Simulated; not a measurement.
A calculation on α-quartz-type GeO2 (metastable phase) returned lattice constant a 4.970 Å, lattice parameter c 5.712 Å.

For reference: lattice constant a 4.987 Å (measured, temperature not stated, not corrected to a static lattice; as tabulated in Saito and Ono (2011), arXiv:1008.4998); lattice parameter c 5.652 Å (measured, temperature not stated, not corrected to a static lattice; as tabulated in Saito and Ono (2011), arXiv:1008.4998).

Task: Which level of theory produced these numbers?
A. r²SCAN+rVV10
B. LDA
C. PBE-D4
D. HSE06

Result: C, PBE-D4

The others give: r²SCAN+rVV10 4.924 Å, 5.649 Å; LDA 4.890 Å, 5.615 Å; HSE06 5.063 Å, 5.700 Å.

Unless a cell is named, each level is at its own relaxed cell (HSE06 14.06, LDA 12.92, PBE-D4 13.58, r²SCAN+rVV10 13.18 Å³/atom).

The program's density-functional and Hartree–Fock values are scalar-relativistic unless marked +SOC, with PAW data made under PBE.
